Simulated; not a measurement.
Data:

```
GaSb
1.0
    4.42785     0.00000     0.00000
    2.21393     3.83463     0.00000
    2.21393    -1.27821     3.57578
Sb Ga
1 1
Direct
  0.50100   0.74950   0.24851
  0.99900   0.00050   0.00149
```

No spin polarisation.

Method: PBE (PAW; 420 eV plane waves; no spin-orbit coupling), earlier PAW set. Settings: 13×13×13 k-points, 0.05 eV Fermi–Dirac smearing.

**Question.** Estimate the pressure (mean of the normal stresses, compression positive).

**Answer.** -0.5 GPa.

**Question.** What band gap does the calculation give?

**Answer.** Zero.

With Sb present, leaving out spin-orbit coupling can change the band edges. The cells carry an imposed strain or load. No phonon test of stability was made. The final runs are not spin-polarised. The cell was made from GaSb in the zinc blende structure (space group F-43m, No. 216) by this change: biaxial strain +0.77 %, plane normal [111], relaxed out of plane. Gaps under 0.05 eV, about the width of the smearing, are given as zero. A zero or small gap of GaSb can be the functional's error rather than a property of the material.
